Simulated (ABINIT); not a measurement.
# ABINIT run on KF (Fm-3m, 2 atoms in the cell): self-consistent single point

Method of the run: PBE, norm-conserving pseudopotentials (PseudoDojo nc-sr-05 PBE standard) (plane waves; ABINIT).

This input was run:

```
# KF, PseudoDojo nc-sr-05 PBE standard
pp_dirpath "./"
pseudos "K.upf, F.upf"
acell 3*1.0 Angstrom
rprim
        -0.0000000000    2.6244200000    2.6244200000
         2.6244200000   -0.0000000000    2.6244200000
         2.6244200000    2.6244200000   -0.0000000000
natom 2
ntypat 2
znucl 19 9
typat 1 2
xcart
         0.0000000000    0.0000000000    0.0000000000
         4.9594350360    4.9594350360    4.9594350360
ecut 42
occopt 1
nband 12
kptopt 1
ngkpt 6 6 6
nshiftk 1
shiftk 0 0 0
nstep 50
toldfe 1.0e-09
diemac 4
prtwf 0
prtden 0
enunit 1
```

Output (repeated stretches shortened):

```
 Symmetries : space group Fm -3 m (#225); Bravais cF (face-center cubic)

 -outvars: echo values of preprocessed input variables --------
            acell      1.8897261329E+00  1.8897261329E+00  1.8897261329E+00 Bohr
           diemac      4.00000000E+00
             ecut      4.20000000E+01 Hartree
           enunit           1
              ixc     -101130
         kptrlatt        6    0    0      0    6    0      0    0    6
          kptrlen      4.20822019E+01
            natom           2
            nband          12
            ngfft          45      45      45
             nkpt          16
            nstep          50
             nsym          48
           ntypat           2
            rprim     -0.0000000000E+00  2.6244200000E+00  2.6244200000E+00
                       2.6244200000E+00 -0.0000000000E+00  2.6244200000E+00
                       2.6244200000E+00  2.6244200000E+00 -0.0000000000E+00
          spgroup         225
           toldfe      1.00000000E-09 Hartree
            typat      1  2
             xred      0.0000000000E+00  0.0000000000E+00  0.0000000000E+00
                       5.0000000000E-01  5.0000000000E-01  5.0000000000E-01
            znucl       19.00000    9.00000

== DATASET  1 ==================================================================

 Real(R)+Recip(G) space primitive vectors, cartesian coordinates (Bohr,Bohr^-1):
 R(1)=  0.0000000  4.9594351  4.9594351  G(1)= -0.1008179  0.1008179  0.1008179
 R(2)=  4.9594351  0.0000000  4.9594351  G(2)=  0.1008179 -0.1008179  0.1008179
 R(3)=  4.9594351  4.9594351  0.0000000  G(3)=  0.1008179  0.1008179 -0.1008179
 Unit cell volume ucvol=  2.4396449E+02 bohr^3
 Angles (23,13,12)=  6.00000000E+01  6.00000000E+01  6.00000000E+01 degrees

 getcut: wavevector=  0.0000  0.0000  0.0000  ngfft=  45  45  45
         ecut(hartree)=     42.000   => boxcut(ratio)=   2.15038

12 -101130 2 -1 2222                          pspcod,pspxc,lmax,lloc,mmax
     nproj     2     2     2

12 -101130 2 -1 832                           pspcod,pspxc,lmax,lloc,mmax
     nproj     2     2     1

   2.12801379E+02                                ecore*ucvol(ha*bohr**3)

_setup2: Arith. and geom. avg. npw (full set) are    3172.718    3172.697

--- !BeginCycle
solver: {iscf: 7, nstep: 50, nline: 4, wfoptalg: 0, }
tolerances: {toldfe: 1.00E-09, }
...

     iter   Etot(hartree)      deltaE(h)  residm     vres2
 ETOT  1  -54.721640393385    -5.472E+01 5.808E-02 6.729E+02
 ETOT  2  -54.644007303032     7.763E-02 2.007E-02 1.007E+03
 ETOT  3  -54.816732807098    -1.727E-01 6.722E-03 4.504E+01
 ETOT  4  -54.823421696204    -6.689E-03 2.720E-03 4.288E-01
 ETOT  5  -54.823445792926    -2.410E-05 1.800E-03 6.023E-02
 ETOT  6  -54.823450820965    -5.028E-06 1.354E-03 2.458E-03
 ETOT  7  -54.823451172107    -3.511E-07 8.149E-04 2.737E-04
 ETOT  8  -54.823451197031    -2.492E-08 5.048E-04 5.525E-06
 ETOT  9  -54.823451197437    -4.065E-10 3.254E-04 1.410E-07
 ETOT 10  -54.823451197443    -5.372E-12 1.770E-04 3.935E-10

 At SCF step   10, etot is converged :
  for the second time, diff in etot=  5.372E-12 < toldfe=  1.000E-09

 Cartesian components of stress tensor (hartree/bohr^3)
  sigma(1 1)= -1.16476156E-04  sigma(3 2)=  0.00000000E+00
  sigma(2 2)= -1.16476156E-04  sigma(3 1)=  0.00000000E+00
  sigma(3 3)= -1.16476156E-04  sigma(2 1)=  0.00000000E+00

 ----iterations are completed or convergence reached----

 reduced coordinates (array xred) for    2 atoms
       0.000000000000      0.000000000000      0.000000000000
       0.500000000000      0.500000000000      0.500000000000
 cartesian forces (eV/Angstrom) at end:
    1     -0.00000000000000    -0.00000000000000    -0.00000000000000
    2     -0.00000000000000    -0.00000000000000    -0.00000000000000
 frms,max,avg= 0.0000000E+00 0.0000000E+00   0.000E+00  0.000E+00  0.000E+00 e/A
 length scales=  1.889726132886  1.889726132886  1.889726132886 bohr
              =  1.000000000000  1.000000000000  1.000000000000 angstroms
 Fermi (or HOMO) energy (eV) =   0.44464   Average Vxc (eV)=  -8.74358
 Eigenvalues (   eV  ) for nkpt=  16  k points:
 kpt#   1, nband= 12, wtk=  0.00463, kpt=  0.0000  0.0000  0.0000 (reduced coord)
 -25.52708  -18.17755   -8.73325   -8.73325   -8.73325    0.44464    0.44464    0.44464
   6.93626   11.28665   11.28665   11.28665
 prteigrs : prtvol=0 or 1, do not print more k-points.

--- !EnergyTerms
comment             : Components of total free energy in Hartree
kinetic             :  2.65688627334770E+01
hartree             :  1.37811320969656E+01
xc                  : -1.20196097779577E+01
Ewald energy        : -3.69668321390642E+01
psp_core            :  8.72263739484438E-01
local_psp           : -4.86967270457967E+01
non_local_psp       :  1.63745919544882E+00
total_energy        : -5.48234511974428E+01
total_energy_eV     : -1.49182197506359E+03
band_energy         : -5.15045254500937E+00
...

-Cartesian components of stress tensor (GPa)         [Pressure=  3.4268E+00 GPa]
- sigma(1 1)= -3.42684624E+00  sigma(3 2)=  0.00000000E+00
- sigma(2 2)= -3.42684624E+00  sigma(3 1)=  0.00000000E+00
- sigma(3 3)= -3.42684624E+00  sigma(2 1)=  0.00000000E+00

 Calculation completed.
```

The run converged in 10 iterations.

The starting cell comes from a database of computed structures (which also holds hypothetical and non-ambient phases and stackings), without a prior relaxation at this level. Its lattice was rescaled by a random factor within 2.5 % of one. With a pressure of about 3 GPa the cell is away from its equilibrium volume at this level.
